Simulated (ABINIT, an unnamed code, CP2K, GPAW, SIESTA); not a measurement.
## Code comparison for Zr2Al (I4/mcm, 6 atoms in the cell)

Self-consistent single point.

```xyz
6
Lattice="-3.4032 3.4032 2.6727 3.4032 -3.4032 2.6727 3.4032 3.4032 -2.6727" Properties=species:S:1:pos:R:3 pbc="T T T"
Zr     1.0305     2.3727     0.0000
Zr     2.3727     1.0305     2.6727
Zr     4.4338     1.0305     0.0000
Zr    -1.0305     2.3727     2.6727
Al     0.0000     0.0000     1.3363
Al     0.0000     0.0000     4.0090
```

Shared settings, as the unnamed code writes them: kpoints.mp_grid.grid = 5 5 5; scf.occupations.method = gaussian; scf.occupations.width = 0.1 eV. Potentials and cutoffs stand in the table.

```json
[
 {"code": "GPAW", "model": "LDA (Perdew-Wang 92), GPAW PAW datasets LDA (gpaw-data 1.0.1)", "pressure (GPa)": "-4.40", "largest force (eV/Å)": "0.035", "cutoff": "550 eV"},
 {"code": "CP2K", "model": "LDA (Pade form), GPW, DZVP-MOLOPT-SR-GTH basis, GTH-PADE potentials (GTH_POTENTIALS)", "pressure (GPa)": "-4.58", "largest force (eV/Å)": "0.001", "cutoff": "grid 500 Ry"},
 {"code": "unnamed code", "model": "LDA (PW92), PAW files made with PBE", "pressure (GPa)": "-4.05", "largest force (eV/Å)": "0.028", "cutoff": "default"},
 {"code": "ABINIT", "model": "LDA (PW92), norm-conserving pseudopotentials (PseudoDojo nc-sr-04 LDA standard)", "pressure (GPa)": "-4.19", "largest force (eV/Å)": "0.014", "cutoff": "35 Ha"},
 {"code": "SIESTA", "model": "LDA PW92, numerical atomic orbitals DZP, PseudoDojo LDA standard norm-conserving potentials (rewritten from UPF to PSML)", "pressure (GPa)": "-5.12", "largest force (eV/Å)": "0.009", "cutoff": "grid 400 Ry"}
]
```

The spread over the programs that give each value: pressure within 1.07 GPa; largest force within 0.034 eV/Å.

CP2K and SIESTA use small atom-centred bases, whose incompleteness enters pressures, forces and empty levels differently from a plane-wave cutoff. The unnamed code's pressure is given at a fixed set of plane waves, as the other plane-wave codes print theirs.

The starting cell comes from a database of computed structures (which also holds hypothetical and non-ambient phases and stackings), without a prior relaxation at this level. Its lattice was rescaled by a random factor within 2.5 % of one.

Left out of this page: Elk and FLEUR (not drawn, or without a comparable value).

Keys are those of the unnamed code.
